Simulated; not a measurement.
Take Be$_{2}$C (space group Fm-3m, No. 225; a = 4.3106 Å) as the base. Axes: x, y, z lie along the cube axes.

Structures relaxed with Kohn–Sham DFT with the PBEsol functional, run with PAW and 420 eV plane waves, without spin-orbit coupling.

Base:

Simulated powder pattern, Cu Kα1, λ = 1.54056 Å (kinematic, ideal powder, no thermal factors, no anomalous dispersion; the 8 strongest lines at most, above 2 %, up to 2θ = 90°):

```
2θ (°)  I/Imax (%)    hkl
------  ----------  -----
36.06           87  (111)
60.72          100  (220)
72.69           18  (311)
```

After one change:

Simulated powder pattern, Cu Kα1, λ = 1.54056 Å (kinematic, ideal powder, no thermal factors, no anomalous dispersion; the 8 strongest lines at most, above 2 %, up to 2θ = 90°):

| 2θ (°) | I/Imax (%) |
|---|---|
| 36.55 | 100 |
| 61.36 | 78 |
| 62.09 | 37 |
| 72.91 | 7.1 |
| 74.25 | 13 |

Which of these changes matches the shifts?
A) biaxial strain +0.50 %, plane normal [001], relaxed out of plane
B) biaxial strain −1.50 %, plane normal [001], relaxed out of plane
C) biaxial strain +2.50 %, plane normal [001], relaxed out of plane
D) biaxial strain −2.00 %, plane normal [001], relaxed out of plane

D, biaxial strain −2.00 %, plane normal [001], relaxed out of plane. Its volume per atom is 6.42 Å³ against 6.67 Å³, and its space group is I4/mmm (No. 139).

No phonon test of stability was made.
